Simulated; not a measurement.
Start from ZrC in the rock salt structure (space group Fm-3m, No. 225; relaxed with 0.1 eV smearing).

```
CELL_PARAMETERS angstrom
      0.00000     2.35441     2.35441
      2.35441     0.00000     2.35441
      2.35441     2.35441     0.00000
ATOMIC_POSITIONS crystal
  Zr 0.00000 0.00000 0.00000
  C  0.50000 0.50000 0.50000
```

Cartesian axes are those of the cell as printed.

Computed with PBE, no spin-orbit coupling.

Strains are applied to the cell and any free atomic positions relax; under biaxial strain the out-of-plane vector relaxes too.

One change was made to it. Results:

| quantity | base | after |
|---|---|---|
| energy relative to the base (free energy F) | 0 meV/atom | +9.0 meV/atom |
| pressure (mean of the normal stresses, compression positive) | 0.0 GPa | -4.7 GPa |

**Question.** What was done to the base?
A. biaxial strain +0.50 %, plane normal [001], relaxed out of plane
B. biaxial strain +1.50 %, plane normal [001], relaxed out of plane
C. biaxial strain +2.50 %, plane normal [001], relaxed out of plane
D. biaxial strain −1.00 %, plane normal [001], relaxed out of plane

**Answer.** B, biaxial strain +1.50 %, plane normal [001], relaxed out of plane. For comparison, the energy relative to the base in the other runs: biaxial strain −1.00 %, plane normal [001], relaxed out of plane gives +4.4 meV/atom; biaxial strain +0.50 %, plane normal [001], relaxed out of plane gives +1.0 meV/atom; biaxial strain +2.50 %, plane normal [001], relaxed out of plane gives +24 meV/atom.

Stability against distortions was not tested. The final runs are not spin-polarised.
